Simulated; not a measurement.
**What stacking In–Se half-layers (two layers a cell, second turned by 180° and shifted by a/√3 the other way, start P6_3mc) does to InSe**

Consider InSe in the beta-GaS type structure (space group P6_3/mmc, No. 194; a = 4.032 Å, c = 16.764 Å; layered, stacked along the Cartesian z axis).

The change: the four-atom-thick Se–In–In–Se layers are replaced by two-atom-thick In–Se sheets, without In–In bonds, which are stacked (two layers a cell, second turned by 180° and shifted by a/√3 the other way, start P6_3mc; a/√3 is a third of the long diagonal of a hexagonal layer's cell, and shifts in brackets are in units of the in-plane vectors) and relaxed. The sheets merged into a three-dimensional structure of the anti-NiAs type, with six In–Se bonds of 2.92 Å at each atom, so the differences below are those of another bonding network, not of a mere shift of InSe's layers.

Method: plane-wave PAW DFT at the PBE-D3(BJ) level (unnamed code 420 eV), scalar-relativistic without spin-orbit coupling. k-mesh 14×14×7 (Γ-centred); smearing 0.05 eV (Fermi–Dirac), for the changed cell.

Volume per atom: 24.65 Å³ (base 29.50 Å³)
Space group: P6_3/mmc (No. 194) (base P6_3/mmc (No. 194))
Energy relative to the base (σ→0): +0.09 eV/atom (to 0.01 eV only: unlike meshes or grids)
Band gap: zero (base 0.37 eV)

Cost of the whole job for the changed cell (relaxation, final SCF and bands): around 2.1 core-minutes (rough).

Stability against distortions was not tested. All final runs are without spin polarisation.
